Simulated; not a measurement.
V2O3, pressure series

Start from V$_{2}$O$_{3}$ in the corundum structure (space group R-3c, No. 167; a = 4.973 Å, c = 14.009 Å (hexagonal axes); ferromagnetic).

Cell and atoms are relaxed at each pressure.

Level of theory: r2SCAN/PAW, no SOC.

| pressure (GPa) | volume per atom (Å³/atom) |
|---|---|
| 0 | 10.003 |
| 0.3 | 9.990 |
| 0.7 | ? |
| 1.5 | 9.939 |
| 3 | 9.877 |
| 5 | 9.798 |

### Question
Fit the third-order Birch–Murnaghan form P(V) = (3B₀/2)[(V₀/V)^(7/3) − (V₀/V)^(5/3)]·[1 + (3/4)(B₀′ − 4)((V₀/V)^(2/3) − 1)] (squares taken in P) to the rows shown and predict the withheld row.

### Answer
Least squares on the printed values gives V₀ = 10.003 Å³/atom, B₀ = 230 GPa, B₀′ = 4.8; this predicts 9.973 Å³/atom, and the run gives 9.973 Å³/atom, in agreement.

The magnetic state is the one reached from the starting moments; the real material's order can differ, and small cells can't hold many antiferromagnetic ones. Load acts through the strain it causes; cell and atoms are relaxed under it. Stability against distortions was not tested. No other phases were tried under pressure. No Hubbard U is applied, and correlation can decide whether such a compound is a metal.
